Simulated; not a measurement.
YFe2, response to strain

Base system: YFe2 in the cubic Laves (MgCu2 type) structure (space group Fd-3m, No. 227; a = 7.1222 Å; ferromagnetic; a cell from a computed database, its experimental status unchecked). Axes: x, y, z lie along the cube axes.

Strains are applied to the cell and any free atomic positions relax; under biaxial strain the out-of-plane vector relaxes too.

Level of theory: PBEsol, PAW, cutoff 420 eV, no SOC.

Notes on the quantities. pressure: mean of the normal stresses, compression positive.

| change | largest site moment | space group | pressure |
|---|---|---|---|
| base | 1.71 μB | Fd-3m (No. 227) | 0.0 GPa |
| biaxial strain +4.66 %, plane normal [001], relaxed out of plane | 1.90 μB | I4_1/amd (No. 141) | … |
| isotropic strain −3.27 % | … | Fd-3m (No. 227) | 15.7 GPa |
| uniaxial strain ε_xx = +2.68 % | … | I4_1/amd (No. 141) | -2.9 GPa |
| uniaxial strain ε_zz = +2.96 % | 1.80 μB | I4_1/amd (No. 141) | -3.1 GPa |

Question: Fill in the withheld entries from the trend.

Answer: 
- biaxial strain +4.66 %, plane normal [001], relaxed out of plane, pressure: -3.9 GPa
- isotropic strain −3.27 %, largest site moment: 1.47 μB
- uniaxial strain ε_xx = +2.68 %, largest site moment: 1.79 μB

The magnetic state is the one reached from the starting moments; the real material's order can differ, and small cells can't hold many antiferromagnetic ones. Without a gap, meshes like the base's 11×11×11 leave anisotropic stresses uncertain by several tenths of a GPa, and small strain energies with them. Stability against distortions was not tested.
